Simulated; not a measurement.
Band offset of AlP/ZnS (001) on AlP by the potential line-up, from a (001) superlattice of 6 double layers of AlP and 6 of ZnS (both in the zinc blende type), in-plane lattice that of AlP; at each interface one plane holds the two anions half and half, in a 1x2 pattern; the cell holds S12P12Al12Zn12. Offsets are the edge of ZnS less that of AlP.

Methods: PBE (plane waves to 420 eV, PAW); HSE06 (plane waves to 420 eV, PAW). Geometries and values that name no level are of the first. No spin–orbit coupling; PBE gaps are too small against experiment. Its k-point mesh 6×3×1, Fermi–Dirac width 0.01 eV. HSE06 ran on meshes of its own (5×5×4); its edges and gaps are taken over the mesh and over extra points off it, mostly where PBE has its edges.

| quantity (eV) | AlP | ZnS |
|---|---|---|
| valence edge over the bulk's mean potential (HSE06) | 2.187 | 1.431 |
| conduction edge over the same (HSE06) | 4.504 | 4.551 |

In the superlattice the mean electrostatic potential energy in ZnS lies +0.474 eV against that in AlP (PBE).

### Question
Work out the offsets and the type of alignment.

### Answer
Valence: 1.431 − (2.187) + (+0.474) = -0.282 eV. Conduction: 4.551 − (4.504) + (+0.474) = +0.521 eV. The junction is type I (straddling).
